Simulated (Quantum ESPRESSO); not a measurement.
Input and output of a self-consistent single point for ZrO2 (I4mm, 3 atoms in the cell) (Quantum ESPRESSO).

Level of theory: PBE, SSSP 1.1.2 efficiency (PBE) pseudopotentials (plane waves; Quantum ESPRESSO).

```xyz
3
Lattice="0.0000 2.5577 2.5577 2.5577 0.0000 2.5577 2.5577 2.5577 0.0000" Properties=species:S:1:pos:R:3 pbc="T T T"
Zr     0.0000     0.0000     0.0500
O      1.2789     1.2789     1.2789
O      3.8366     3.8366     3.8366
```

Reference input (self-consistent single point, DFT, PBE, plane waves, SSSP 1.1.2 efficiency (PBE) pseudopotentials): ecutwfc = 55 Ry; ecutrho = 440 Ry; occupations = smearing; smearing = fd; degauss = 0.000734986 Ry; potentials = {Zr: Zr_pbe_v1.uspp.F.UPF, O: O.pbe-n-kjpaw_psl.0.1.UPF}; K_POINTS = automatic 4 4 4 0 0 0; conv_thr = 1e-11 Ry; mixing_beta = 0.4. This run's input differs from it in these lines:

```diff
@@ -19,3 +19,3 @@
 &electrons
-   conv_thr = 1.0e-11
+   conv_thr = 7.3e-03
    mixing_beta = 0.4
```

Log, with long lists cut:

```
     Self-consistent Calculation

     iteration #  1     ecut=    55.00 Ry     beta= 0.40

     negative rho (up, down):  6.347E-02 0.000E+00

     total energy              =    -182.62227045 Ry
     estimated scf accuracy    <       1.12373242 Ry

     iteration #  2     ecut=    55.00 Ry     beta= 0.40

     negative rho (up, down):  6.458E-02 0.000E+00

     total energy              =    -182.92551043 Ry
     estimated scf accuracy    <       0.09419988 Ry

     iteration #  3     ecut=    55.00 Ry     beta= 0.40

     negative rho (up, down):  6.706E-02 0.000E+00

     total energy              =    -182.93810357 Ry
     estimated scf accuracy    <       0.01138637 Ry

     iteration #  4     ecut=    55.00 Ry     beta= 0.40

     negative rho (up, down):  6.671E-02 0.000E+00
     End of self-consistent calculation

     the Fermi energy is    14.0357 ev

!    total energy              =    -182.93718769 Ry
     estimated scf accuracy    <       0.00452768 Ry
     smearing contrib. (-TS)   =       0.00000000 Ry
     internal energy E=F+TS    =    -182.93718769 Ry

     convergence has been achieved in   4 iterations

     negative rho (up, down):  6.671E-02 0.000E+00

     Forces acting on atoms (cartesian axes, Ry/au):

     atom    1 type  1   force =     0.00000000   -0.00000000   -0.00693210
     atom    2 type  2   force =    -0.00000000    0.00000000    0.00346605
     atom    3 type  2   force =     0.00000000    0.00000000    0.00346605

     Total force =     0.008490     Total SCF correction =     0.005525
     SCF correction compared to forces is large: reduce conv_thr to get better values

     negative rho (up, down):  6.671E-02 0.000E+00
          total   stress  (Ry/bohr**3)                   (kbar)     P=      188.13
   0.00127874   0.00000000   0.00000000          188.11        0.00        0.00
   0.00000000   0.00127874   0.00000000            0.00      188.11        0.00
   0.00000000   0.00000000   0.00127909            0.00        0.00      188.16

   JOB DONE.
```

The run met its loose threshold in 4 iterations, but its density is not converged: the pressure of 188 kbar is an artefact, against -1.5 kbar in the reference run. Against the reference run the free energy goes up by 11.7 meV/atom, the largest force goes from 0.209 to 0.178 eV/Å and the gap on the mesh goes from 3.308 to 3.499 eV. The full log also holds: “SCF correction compared to forces is large: reduce conv_thr to get better values”.

The starting cell has typed, rounded lattice constants, without a prior relaxation at this level. Its lattice was rescaled by up to half a per cent. The structure is cubic fluorite ZrO2 with the Zr atom moved a little off its site on purpose, which lowers the symmetry to I4mm.
